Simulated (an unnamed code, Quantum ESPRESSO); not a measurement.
A Quantum ESPRESSO input for a self-consistent single point of CrCuO₂ (R-3m, 4 atoms in the cell) (DFT, PBE, plane waves, SSSP 1.1.2 efficiency (PBE) pseudopotentials):

```fortran
&control
  calculation = 'scf'
  prefix = 'pwscf'
  outdir = './tmp/'
  pseudo_dir = './'
  verbosity = 'high'
  tprnfor = .true.
  tstress = .true.
/
&system
  ibrav = 5
  celldm(1) = 10.9812063445
  celldm(4) = 0.871393659816
  nat = 4
  ntyp = 3
  ecutwfc = 55
  ecutrho = 440
  occupations = 'smearing'
  smearing = 'gauss'
  degauss = 0.0147
  nspin = 2
  starting_magnetization(2) = 0.214
/
&electrons
  conv_thr = 1.0d-10
  mixing_beta = 0.3
/
ATOMIC_SPECIES
Cu    63.5460  Cu_pbe_v1.2.uspp.F.UPF
Cr    51.9961  cr_pbe_v1.5.uspp.F.UPF
O     15.9990  O.pbe-n-kjpaw_psl.0.1.UPF
ATOMIC_POSITIONS crystal
Cu    0.0000000000    0.0000000000    0.0000000000
Cr    0.5000000000    0.5000000000    0.5000000000
O     0.1066000000    0.1066000000    0.1066000000
O     0.8934000000    0.8934000000    0.8934000000
K_POINTS automatic
7 7 7  0 0 0
```

### Question
Write the same calculation as an input for the unnamed code.

### Answer
This is the input that was run; spellings and numerical settings could be chosen otherwise.

Unnamed-code input:
```yaml
crystal:
  lattice:
    - [1.473558, 0.850760, 5.556312]
    - [-1.473558, 0.850760, 5.556312]
    - [0.000000, -1.701519, 5.556312]
  atoms:
    - { symbol: Cu, position: [0.000000, 0.000000, 0.000000] }
    - { symbol: Cr, position: [0.500000, 0.500000, 0.500000], spin: 3.0 }
    - { symbol: O, position: [0.106600, 0.106600, 0.106600] }
    - { symbol: O, position: [0.893400, 0.893400, 0.893400] }
basis:
  ecutwfc: 30.9 Ry
kpoints:
  mp_grid:
    grid: [7, 7, 7]
hamiltonian:
  xc: pbe
  pseudopotentials:
    paw: { folder: ./paw }
    kind: paw
magnetization:
  spin_polarized: true
scf:
  occupations:
    method: gaussian
    width: 0.0147 Ry
output:
  forces: true
  eigenvalues: true
  stress: true
```

Basis settings and potentials, where a program has them, do not carry over. This input uses DFT, PBE, plane waves, PAW files. The width in Ry is rounded to four decimals.

The starting cell was generated: these elements placed on a structure prototype, without a prior relaxation; it need not be a known phase or ordering of this composition. Its lattice was rescaled by a random factor within 2.5 % of one. For this run, on top of that: lattice scaled by 0.98.
